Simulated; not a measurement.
Starting structure for the (111)A surface of zinc-blende CdTe, Cd-terminated, 2x2 with 3 H on 4 top atoms (bottom of the slab: 2 H on 4 bottom sites).

```yaml
crystal:
  lattice:
    - [9.36209, 0.00000, 0.00000]
    - [-4.68105, 8.10781, 0.00000]
    - [0.00000, 0.00000, 32.00000]
  atoms:
    - { symbol: Te, position: [0.00000, 0.00000, 0.30497] }
    - { symbol: Te, position: [0.50000, 0.00000, 0.30497] }
    - { symbol: Te, position: [0.00000, 0.50000, 0.30497] }
    - { symbol: Te, position: [0.50000, 0.50000, 0.30497] }
    - { symbol: Cd, position: [0.33333, 0.16667, 0.33483] }
    - { symbol: Cd, position: [0.83333, 0.16667, 0.33483] }
    - { symbol: Cd, position: [0.33333, 0.66667, 0.33483] }
    - { symbol: Cd, position: [0.83333, 0.66667, 0.33483] }
    - { symbol: Te, position: [0.33333, 0.16667, 0.42441] }
    - { symbol: Te, position: [0.83333, 0.16667, 0.42441] }
    - { symbol: Te, position: [0.33333, 0.66667, 0.42441] }
    - { symbol: Te, position: [0.83333, 0.66667, 0.42441] }
    - { symbol: Cd, position: [0.16667, 0.33333, 0.45427] }
    - { symbol: Cd, position: [0.66667, 0.33333, 0.45427] }
    - { symbol: Cd, position: [0.16667, 0.83333, 0.45427] }
    - { symbol: Cd, position: [0.66667, 0.83333, 0.45427] }
    - { symbol: Te, position: [0.16667, 0.33333, 0.54385] }
    - { symbol: Te, position: [0.66667, 0.33333, 0.54385] }
    - { symbol: Te, position: [0.16667, 0.83333, 0.54385] }
    - { symbol: Te, position: [0.66667, 0.83333, 0.54385] }
    - { symbol: Cd, position: [0.00000, 0.00000, 0.57371] }
    - { symbol: Cd, position: [0.50000, 0.00000, 0.57371] }
    - { symbol: Cd, position: [0.00000, 0.50000, 0.57371] }
    - { symbol: Cd, position: [0.50000, 0.50000, 0.57371] }
    - { symbol: Te, position: [0.00000, 0.00000, 0.66329] }
    - { symbol: Te, position: [0.50000, 0.00000, 0.66329] }
    - { symbol: Te, position: [0.00000, 0.50000, 0.66329] }
    - { symbol: Te, position: [0.50000, 0.50000, 0.66329] }
    - { symbol: Cd, position: [0.33333, 0.16667, 0.69315] }
    - { symbol: Cd, position: [0.83333, 0.16667, 0.69315] }
    - { symbol: Cd, position: [0.33333, 0.66667, 0.69315] }
    - { symbol: Cd, position: [0.83333, 0.66667, 0.69315] }
    - { symbol: H, position: [0.00000, 0.00000, 0.25029] }
    - { symbol: H, position: [0.50000, 0.50000, 0.25029] }
    - { symbol: H, position: [0.33333, 0.16667, 0.74971] }
    - { symbol: H, position: [0.83333, 0.16667, 0.74971] }
    - { symbol: H, position: [0.33333, 0.66667, 0.74971] }
```

Calculation: PBE (plane waves to 420 eV, PAW).

Set-up: 37 atoms, 16.0 Å thick at the start with caps and adatoms; mesh 3x3x1; 0.025 eV smearing; dipole correction on; 8 atoms held, the rest relaxed; start symmetry kept, larger cells not searched; spin-polarised, no spin-orbit, no U. Held atoms (counted from 1): 9, 10, 11, 12, 13, 14, 15, 16.

### Question
Which atoms move most when this structure relaxes, how far, and what energy is gained?

### Answer
the energy falls by 1.27 eV. The run ends with a moment of 0.0 μB a cell, a value that depends on the mesh. It is one candidate, not shown to be the stable structure of the face. Moves over a fifth of the largest (Å, atoms counted from 1):

```csv
atom,Δx,Δy,Δz
Cd32,0.00,0.00,-0.73
H33,0.05,-0.03,0.42
H34,0.05,-0.03,0.42
Cd29,0.12,-0.07,0.36
Cd30,-0.12,-0.07,0.36
Cd31,0.00,0.14,0.36
Te1,-0.04,0.02,0.34
Te4,-0.04,0.02,0.34
Cd6,-0.28,0.16,0.00
Cd7,-0.28,0.16,0.00
Te2,0.03,-0.02,-0.29
Te3,0.03,-0.02,-0.29
Cd5,0.23,-0.13,0.01
Cd8,0.23,-0.13,0.01
H35,-0.04,0.03,0.25
H36,0.06,0.04,0.24
H37,0.00,-0.07,0.24
```

Path of the relaxation:

```tsv
step	E − E_final (eV)
1	1.269
2	0.570
3	0.261
4	0.080
6	0.002
7	0.000
8	0.000
9	0.000
```
